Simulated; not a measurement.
The reference is SnO$_{2}$ in the rutile structure (space group P4_2/mnm, No. 136; a = 4.828 Å, c = 3.238 Å). Axes: x, y, z lie along a, b, c of the conventional cell.

Level of theory: PBE, spin-orbit coupling left out.

Base values:

| Item | Value |
|---|---|
| Valence-band top at Γ | 0.00, -0.74, -0.74 eV |
| Shortest interatomic distance | 2.089 Å |

The change: a pure shear with ε_xz = ε_zx = 0.0133; the atoms relax in the strained cell.

### Question
Estimate the effect on the valence-band top at Γ.

### Answer
The valence-band top at Γ (three highest levels, from the VBM) goes from 0.00, -0.74, -0.74 eV to 0.00, -0.73, -0.74 eV.

### Question
Predict the new shortest interatomic distance.

### Answer
The shortest interatomic distance drops by 0.011 Å to 2.078 Å.

### Question
What happens to the energy relative to the base?

### Answer
The energy rises by 2.4 meV/atom.

The levels and masses belong to the bands next to the band gap. No phonon test of stability was made.
